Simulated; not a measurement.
Consider CdS in the zinc blende structure (space group F-43m, No. 216).

```
CELL_PARAMETERS angstrom
      0.00000     2.96333     2.96333
      2.96333     0.00000     2.96333
      2.96333     2.96333     0.00000
ATOMIC_POSITIONS crystal
  Cd 0.00000 0.00000 0.00000
  S  0.25000 0.25000 0.25000
```

Cartesian axes are those of the cell as printed.

The values are results of DFT with PBE, PAW potentials and a 420 eV plane-wave cutoff, without spin-orbit coupling, not measurements.

Strains are applied to the cell and any free atomic positions relax; under biaxial strain the out-of-plane vector relaxes too.

One change was made to it. Results:

The valence-band top at Γ (three highest levels, from the VBM) goes from 0.00, 0.00, 0.00 eV to 0.00, -0.16, -0.16 eV; the volume per atom increases by 0.324 Å³ to 26.35 Å³; the gap character remains direct at Γ.

### Question
Name the change that was made.
A. biaxial strain +1.50 %, plane normal [001], relaxed out of plane
B. biaxial strain +0.50 %, plane normal [001], relaxed out of plane
C. biaxial strain −0.50 %, plane normal [001], relaxed out of plane
D. biaxial strain +2.50 %, plane normal [001], relaxed out of plane

### Answer
D, biaxial strain +2.50 %, plane normal [001], relaxed out of plane. For comparison, the valence-band top at Γ in the other runs: biaxial strain +0.50 %, plane normal [001], relaxed out of plane gives 0.00, -0.03, -0.03 eV; biaxial strain −0.50 %, plane normal [001], relaxed out of plane gives 0.00, 0.00, -0.04 eV; biaxial strain +1.50 %, plane normal [001], relaxed out of plane gives 0.00, -0.10, -0.10 eV.

Gaps are Kohn–Sham eigenvalue differences; semilocal functionals usually give less than the measured gap. Stability against distortions was not tested. Labels are those of the standard path for the cell's own space group.
